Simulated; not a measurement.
Sb, element substitutions

The parent structure is Sb in the A7 type structure (space group R-3m, No. 166; layered).

```
CELL_PARAMETERS angstrom
      2.16429     1.24956     3.78321
     -2.16429     1.24956     3.78321
      0.00000    -2.49911     3.78321
ATOMIC_POSITIONS crystal
  Sb 0.23322 0.23322 0.23322
  Sb 0.76678 0.76678 0.76678
```

Each row replaces one element on all its sites; cell and atoms are relaxed.

Method: r2SCAN+rVV10, no spin-orbit coupling, earlier PAW set.

```csv
change,shortest interatomic distance,space group,density
base,2.920 Å,R-3m (No. 166),6.59 g/cm³
Sb → Rh,2.503 Å,Pm-3m (No. 221),10.90 g/cm³
Sb → B,1.735 Å,R-3m (No. 166),2.24 g/cm³
Sb → P,2.301 Å,R-3m (No. 166),3.26 g/cm³
```

Stability against distortions was not tested. As relaxed here, Rh is a hypothetical phase, not in the database extracts checked. For P in this form, whether it has been made was not checked. The final runs are not spin-polarised. Rh relaxed to simple cubic. B changed shape markedly on relaxing and may have left the parent's structure type; its two-atom cell is hypothetical and isn't α-boron, which is also R-3m but built of B₁₂ icosahedra. Rh has a high density of states at the Fermi level and may be magnetic at this level. This is not the structure that P has at room temperature and ambient pressure.
